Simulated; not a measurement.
System: ZrO2 (model structure, started from the polar ZrO2 type, Pca2₁, No. 29, 12 atoms in the cell). Method: LDA (PAW).

Numerical settings: plane-wave cutoff 520 eV, 6×8×8 k mesh (along the axes of the cell as run), Fermi–Dirac smearing 0.01 eV, scalar-relativistic PAW data made under PBE.

Cell (relaxed at this level):

```
ZrO2
1.0
    5.21346     0.00000     0.00000
    0.00000     5.01506     0.00000
    0.00000     0.00000     5.03009
Zr O
4 8
Direct
  0.03141   0.26770   0.24655
  0.96859   0.73230   0.74655
  0.53141   0.73230   0.24655
  0.46859   0.26770   0.74655
  0.36801   0.07169   0.10979
  0.63199   0.92831   0.60979
  0.86801   0.92831   0.10979
  0.13199   0.07169   0.60979
  0.23407   0.53940   0.99966
  0.76593   0.46060   0.49966
  0.73407   0.46060   0.99966
  0.26593   0.53940   0.49966
```

**Question.** Give the computed band gap and Γ–Γ gap.

**Answer.** 
* **band gap**: 3.90 eV (on the SCF k mesh)
* **Γ–Γ gap**: 4.45 eV

Spin–orbit coupling is not included.

The result took around 8 core-minutes (rough).

A model structure was made by putting elements into a prototype or built by hand; here it ended with the formula and space group of a phase in our tables.
